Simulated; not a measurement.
The starting structures come from a database of crystals and need not be the phases stable at ambient conditions.

 Where the default PAW files enter, the runs use the earlier of the program's two default sets.

Given:

```
GaP
1.0
    3.84172     0.00000     0.00000
    0.00000     6.33293     0.00000
    1.92086     0.00000     3.32703
Ga P
2 2
Cartesian
  3.84172   3.16615   2.21802
  1.92086   6.33261   1.10901
  3.84172   0.79827   2.21802
  1.92086   3.96473   1.10901
```

Space group of this cell: P6_3mc, wurtzite. The cell is taken as given.

Level of theory: r2SCAN (plane waves, PAW).

The current runs along the normal of the first two printed vectors; no spin-orbit coupling. Scaled by the factor s: all lengths (ions clamped). Meshes 10×6×10 and 8×6 across the current in all rows.

| s | mean pressure (GPa) | slowest mid-gap decay constant κ (1/Å) |
|---|---|---|
| 0.98 | 6.2 | ? |
| 1.00 | 0.1 | 0.137 |
| 1.02 | -4.5 | 0.113 |

Take the slope of the slowest mid-gap decay constant κ against ln s from the two given rows, extrapolate to s = 0.98, and say what the run there gives.

Slope = (0.113 − 0.137) / ln 1.02 = -1.21 1/Å. The line gives 0.137 + (-1.21) × ln 0.98 = 0.161 1/Å. The run gives 0.149 1/Å, 0.012 1/Å under the line, 51 % of the predicted step.
